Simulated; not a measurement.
## Alloy series in Rh

The parent structure is Rh in the fcc (Cu type) structure (space group Fm-3m, No. 225; a = 3.830 Å).

The other end (x = 1) is Bi in the fcc (Cu type) structure (space group Fm-3m, No. 225): 31.80 Å³/atom, gap zero; this end may not be an ambient phase.

Bi replaces a fraction x of Rh; each row is one arrangement (x, atoms in the cell, starting space group or random), fully relaxed.

Method: PBE, PAW, 420 eV (scalar-relativistic without spin-orbit coupling).

Candidates:
(a) x(Bi) = 0.25, 4 atoms, I4/mmm
(b) x(Bi) = 0.25, 4 atoms, P4/mmm
(c) x(Bi) = 0.333, 3 atoms, I4/mmm
(d) x(Bi) = 0.75, 4 atoms, P4/mmm
(e) x(Bi) = 0.75, 4 atoms, C2/m

Notes on the quantities. mixing energy:  energy per atom relative to the composition-weighted mean of fcc Rh and fcc Bi; as fcc is not bismuth's ambient structure, a negative value does not show stability against the real elements (to 0.01 eV only: unlike meshes or grids).

Problem. Order them by mixing energy, lowest first.

Solution. (d) x(Bi) = 0.75, 4 atoms, P4/mmm (-0.19 eV/atom), (e) x(Bi) = 0.75, 4 atoms, C2/m (-0.13 eV/atom), (a) x(Bi) = 0.25, 4 atoms, I4/mmm (+0.04 eV/atom), (b) x(Bi) = 0.25, 4 atoms, P4/mmm (+0.14 eV/atom), (c) x(Bi) = 0.333, 3 atoms, I4/mmm (+0.19 eV/atom)

Each row is one ordered arrangement in a small cell, which overstates ordering effects compared with a random alloy. No relaxation could lower the symmetry of its starting cell, though (e) rose from C2/m to Immm; stability was not tested. In relaxing, (b) and (c) left the fcc lattice for bcc-like stackings, and (e) left it for a structure in which Rh has eight near neighbours instead of twelve, so these three energies are not those of fcc alloys. No spin polarisation for BiRh3, BiRh2 and Bi3Rh.
